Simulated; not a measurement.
Take Ba in the bcc (W type) structure (space group Im-3m, No. 229; a = 5.0241 Å; relaxed with 0.1 eV smearing) as the base. Axes: x, y, z lie along the cube axes.

All numbers come from PBE, PAW, 420 eV (no spin-orbit coupling).

Base values:

```
Property                         Value
-----------------------------  -------
Shortest interatomic distance  4.351 Å
```

It is then changed as follows: compressive biaxial strain of 1.25 % in the plane normal to [111], as in epitaxy on a mismatched substrate; the out-of-plane cell vector and the atoms relax.

### Question
Predict the new in-plane stress.

### Answer
The mean in-plane stress (compression positive) is +0.3 GPa.

### Question
What happens to the ratio −ε⊥/ε∥?

### Answer
The ratio −ε⊥/ε∥ is 0.18.

### Question
How does this affect the shortest interatomic distance?

### Answer
The shortest interatomic distance falls by 0.047 Å to 4.304 Å.

Whether these cells are dynamically stable was not tested.
